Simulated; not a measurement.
Take MgO (space group P6_3/mmc, No. 194; a = 3.494 Å, c = 4.194 Å; a cell from a computed database, its experimental status unchecked) as the base. Axes: x lies along a and z along c of the hexagonal cell.

The change: uniaxial stress, 1 GPa compression along x, with the cell and atoms free to relax against it.

Levels (PAW): PBEsol (420 eV, no spin-orbit coupling); r2SCAN (500 eV, no spin-orbit coupling).

The geometry is relaxed with PBEsol.

- PBEsol band gap = 3.28 eV
- PBEsol pressure = 0.33 GPa
- PBEsol hole mass = 2.1 mₑ along x, 1.9 mₑ along y, 0.39 mₑ along z (at Γ)

With r2SCAN at the same geometry, the band gap grows by 0.78 eV (3.28 eV → 4.06 eV); the pressure falls by 1.00 GPa to -0.67 GPa; the hole mass changes from 2.1 mₑ along x, 1.9 mₑ along y, 0.39 mₑ along z (at Γ) to 2.1 mₑ along x, 2.0 mₑ along y, 0.43 mₑ along z (at Γ).

Single points use the geometry relaxed with PBEsol. Their cutoffs differ, which shifts pressures a little. Load acts through the strain it causes; cell and atoms are relaxed under it. Masses are band curvatures over ±0.01 Å⁻¹ around the edge; along x and y their numerical noise is about as large as the small change between the two functionals, which should not be read as a real effect. Stability under load was not tested beyond the relaxation. This is not the structure that MgO has at room temperature and ambient pressure.
